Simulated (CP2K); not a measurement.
Band structure of GaAgSe2 (I-42d, 8 atoms in the cell).

```xyz
8
Lattice="6.9784 0.0000 0.0000 1.8459 6.7298 0.0000 -4.4121 -3.3649 4.2318" Properties=species:S:1:pos:R:3 pbc="T T T"
Ga     0.9229     3.3649     2.1159
Ga     4.4121     3.3649     0.0000
Ag     0.0000     0.0000     0.0000
Ag     3.4892     0.0000     2.1159
Se     3.2279     2.6302     1.9820
Se    -0.0989     2.4172     4.0979
Se    -1.0218    -0.9477     2.2498
Se     6.7171     2.6302     0.1339
```

Computed with PBE, GPW, DZVP-MOLOPT-PBE-GTH basis, GTH-PBE potentials (POTENTIAL_UZH) (CP2K).

Settings: CUTOFF = 600 Ry; REL_CUTOFF = 60 Ry; SMEAR/METHOD = FERMI_DIRAC; ELECTRONIC_TEMPERATURE = 580.23 K; KPOINTS/SCHEME = MONKHORST-PACK 3 3 3; XC_FUNCTIONAL = PBE; Ga/BASIS_SET = DZVP-MOLOPT-PBE-GTH-q13; Ga/POTENTIAL = GTH-PBE-q13; Ag/BASIS_SET = DZVP-MOLOPT-PBE-GTH-q11; Ag/POTENTIAL = GTH-PBE-q11; Se/BASIS_SET = DZVP-MOLOPT-PBE-GTH-q6; Se/POTENTIAL = GTH-PBE-q6; METHOD = GPW; EPS_DEFAULT = 1e-11.

The starting cell comes from a database of computed structures (which also holds hypothetical and non-ambient phases and stackings), without a prior relaxation at this level. Values carry the incompleteness of an atom-centred basis.

Task: Predict the gap along the standard path and the places of the band edges.

Result: The gap along the path is 0.33 eV, direct at Γ to within 0.01 eV.

Levels in eV from the top of the valence band on the SCF mesh, bands 33 to 37:
| point | 33 | 34 | 35 | 36 | 37 |
|---|---|---|---|---|---|
| Γ | -1.84 | -0.24 | -0.24 | 0.00 | 0.33 |
| X | -0.85 | -0.85 | -0.49 | -0.49 | 1.64 |
| Y | -0.90 | -0.90 | -0.63 | -0.63 | 1.89 |
| S | -1.56 | -1.48 | -0.69 | -0.33 | 2.37 |
| Z | -1.39 | -1.39 | -0.87 | -0.87 | 2.55 |
| S1 | -1.56 | -1.48 | -0.69 | -0.33 | 2.37 |
| N | -1.60 | -1.42 | -0.86 | -0.40 | 2.29 |
| P | -0.89 | -0.89 | -0.69 | -0.69 | 2.03 |
| Y1 | -0.90 | -0.90 | -0.63 | -0.63 | 1.89 |

Higher empty bands are left out: an atom-centred basis made for the valence describes them poorly.
